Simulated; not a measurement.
# A computed series for Hf3N4: pressure series

The parent structure is Hf3N4 (space group R-3m, No. 166; a = 3.3846 Å, c = 24.9461 Å (hexagonal axes); a cell from a computed database, its experimental status unchecked).

Cell and atoms are relaxed at each pressure.

Levels (PAW): PBEsol (420 eV, spin-orbit coupling left out); HSE06 (420 eV, no spin-orbit coupling).

Band gaps by level, all at the geometries relaxed with PBEsol:

```csv
case,PBEsol,HSE06
base,0.98 eV,1.91 eV
pressure 0.3 GPa,0.98 eV,1.90 eV
pressure 0.7 GPa,0.98 eV,1.90 eV
pressure 1.5 GPa,0.97 eV,___
```

Task: Some entries are withheld; estimate them.

Result: 
- pressure 1.5 GPa, HSE06: 1.89 eV

Single points use the geometry relaxed with PBEsol. HSE06 gaps are upper bounds (no full band path). Spin-orbit coupling, missing from the scalar runs, can matter with Hf. Load acts through the strain it causes; cell and atoms are relaxed under it. No phonon test of stability was made.
